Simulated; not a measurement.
BN under load (space group P6_3mc), the program with r2SCAN, rigid bands. Condition of this run: hydrostatic pressure of 54 GPa (compression positive) (the target of the relaxation). Band gap 5.49 eV, N_c = 1.29e19 cm⁻³ and N_v = 4.53e19 cm⁻³ at 300 K, conductivity masses along y (a = (2.45, 0.00, 0.00) Å; b = (-1.22, 2.12, 0.00) Å; c = (0.00, 0.00, 4.05) Å) of 0.471 mₑ (electrons) and 0.798 mₑ (holes). Take k_BT = 0.02585 eV.

### Question
A film of it is 3 nm thick, with its normal along the direction named. Estimate the confinement energies in an infinite well.

### Answer
ħ²π²/(2m t²) = 0.376 eV·nm²/(m/mₑ × t²) gives 88.7 meV for electrons and 52.4 meV for holes, so the gap would widen to about 5.63 eV. Finite barriers and nonparabolic bands lower this, and with several valleys or bands the heaviest mass along the normal sets the lowest level, not this average.

### Question
Find the intrinsic carrier density and the intrinsic Fermi level.

### Answer
n_i = √(N_c N_v) exp(−E_g/2k_BT) = 2.42e19 × exp(−106.18) = 1.9e-27 cm⁻³. The level lies (k_BT/2) ln(N_v/N_c) = 16 meV from mid-gap (positive towards the conduction band). Each 0.1 eV added to the gap lowers n_i by a factor of 6.9.

### Question
What thermal injection velocity √(2k_BT/πm) limits a ballistic channel along the direction named?

### Answer
7.84e6 cm/s for electrons and 6.02e6 cm/s for holes, a ratio of √(m_h/m_e) = 1.30, for dilute carriers.

Rigid bands with the computed gap; masses take one relaxation time for all states. Spin-orbit coupling is left out. Geometry: cell and atoms relaxed with PBEsol.
